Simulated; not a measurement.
Worked example: self-consistent single point of CuSn3 (P6_3/mmc, 8 atoms in the cell) in the unnamed code.

Computed with PBEsol with spin-orbit coupling, PAW files made with PBE (plane waves; the unnamed code).

```xyz
8
Lattice="6.6229 0.0000 0.0000 -3.3114 5.7356 0.0000 0.0000 0.0000 5.0048" Properties=species:S:1:pos:R:3 pbc="T T T"
Cu     3.3114     1.9119     1.2512
Cu     0.0000     3.8237     3.7536
Sn     1.7121     0.9885     3.7536
Sn     1.5993     4.7471     1.2512
Sn     0.0000     1.9770     1.2512
Sn     3.3114     3.7586     3.7536
Sn     4.9107     0.9885     3.7536
Sn    -1.5993     4.7471     1.2512
```

Reference input (self-consistent single point, DFT, PBEsol, plane waves, PAW files made with PBE): basis.ecutwfc = 420 eV; kpoints.mp_grid.grid = 3 3 4; hamiltonian.xc = pbesol; hamiltonian.pseudopotentials = {kind: paw} (the program's default PAW files); scf.occupations.method = gaussian; scf.occupations.width = 0.1 eV. This run's input differs from it in these lines:

Unnamed-code input:
```diff
@@ -20,3 +20,6 @@
   xc: pbesol
-  pseudopotentials: { paw: { folder: ./paw }, kind: paw }
+  pseudopotentials: { paw: { folder: ./paw }, kind: paw_fr }
+magnetization:
+  noncollinear: true
+  spin_orbit: true
 scf:
```

Output (repeated stretches shortened):

```
SCF iter   1: F=—  HF=-48889.345753 eV  |F-HF|=—  |Δ(HF+E_count)|=         —  Δρ=1.07e-1  dr2=1.66e1  dr2_m=0.00e0 (ungated)  ethr=3.10e-3  |M|=0.00e0 ∫|m|=0.00e0 μB  |m|>n=0.0e0 m-floor=0.0e0 τ_xc=0.0e0  β_m=0.30  ⟨swp⟩=7.0  Hψ=3213  notcnv=0  defer=44
all-band conjugate gradients solve this SCF's bands
preconditioner: auto → Kerker (q_TF=auto, 2.534 Å⁻¹)
spin=Noncollinear: Kerker preconditioning applied to the charge; magnetization (m_x, m_y, m_z) channels mix plain (no charge-response kernel on spin).
   [... lines left out ...]
SCF iter  10: F=—  HF=-48887.860325 eV  |F-HF|=—  |Δ(HF+E_count)|=   2.01e-5  Δρ=5.02e-6  dr2=7.44e-8  dr2_m=0.00e0 (ungated)  ethr=8.20e-11  |M|=0.00e0 ∫|m|=0.00e0 μB  |m|>n=0.0e0 m-floor=0.0e0 τ_xc=0.0e0  β_m=0.96  ⟨swp⟩=10.1  Hψ=3881  notcnv=0
SCF iter  11: F=-48887.860325 eV  HF=-48887.860325 eV  |F-HF|=4.99e-9  |Δ(HF+E_count)|=   1.50e-8  Δρ=1.71e-6  dr2=5.85e-9  dr2_m=0.00e0 (ungated)  ethr=6.10e-11  |M|=0.00e0 ∫|m|=0.00e0 μB  |m|>n=0.0e0 m-floor=0.0e0 τ_xc=0.0e0  ⟨swp⟩=2.1  Hψ=2315  notcnv=0
SCF 1 converged in 11 iterations: F = -48887.860325 eV  dr2 = 5.85e-9
Magnetization: |M| = 0.0000 μB,  M = (+0.0000, +0.0000, +0.0000) μB
Absolute magnetization: 0.0000 μB (∫|m|)
  site 0: m = (+0.0000, +0.0000, +0.0000) μB, |m| = 0.0000 μB  (R = 1.28 Å)
  site 1: m = (+0.0000, +0.0000, +0.0000) μB, |m| = 0.0000 μB  (R = 1.28 Å)
  site 2: m = (+0.0000, +0.0000, +0.0000) μB, |m| = 0.0000 μB  (R = 1.28 Å)
  site 3: m = (+0.0000, +0.0000, +0.0000) μB, |m| = 0.0000 μB  (R = 1.28 Å)
  site 4: m = (+0.0000, +0.0000, +0.0000) μB, |m| = 0.0000 μB  (R = 1.28 Å)
  site 5: m = (+0.0000, +0.0000, +0.0000) μB, |m| = 0.0000 μB  (R = 1.28 Å)
  site 6: m = (+0.0000, +0.0000, +0.0000) μB, |m| = 0.0000 μB  (R = 1.28 Å)
  site 7: m = (+0.0000, +0.0000, +0.0000) μB, |m| = 0.0000 μB  (R = 1.28 Å)
Free energy (F): -48887.860325 eV
   [... lines left out ...]
Fermi energy:    11.368074 eV
   [... lines left out ...]
  atom   8  Sn     0.23643697    -0.13650695     0.00000000
--- Stress (GPa, compression-positive) ---
       -4.374828      -0.000000       0.000000
       -0.000000      -4.374828       0.000000
        0.000000       0.000000       2.113949
  P = ⅓ Tr σ = -2.2119 GPa (-22.119 kbar)
  The stress holds the Pulay correction. Without it, at fixed plane waves, as pw.x and ABINIT print it: P = -2.2527 GPa
```

The run converged in 11 iterations. Against the reference run the pressure stays near -2.21 GPa while the zz stress (positive for compression) goes from 2.69 to 2.11 GPa and the largest force stays at 0.273 eV/Å. The 3 × 3 × 4 mesh is coarse for a metal and wasn't converged, so the shift in zz stress may come partly from the k-point sampling and not from spin-orbit coupling alone.

The starting cell comes from a database of computed structures (which also holds hypothetical and non-ambient phases and stackings), without a prior relaxation at this level. The unnamed code's pressure includes its estimate of the finite-basis (Pulay) stress.

Cost on one core of a shared machine: roughly 60 s.
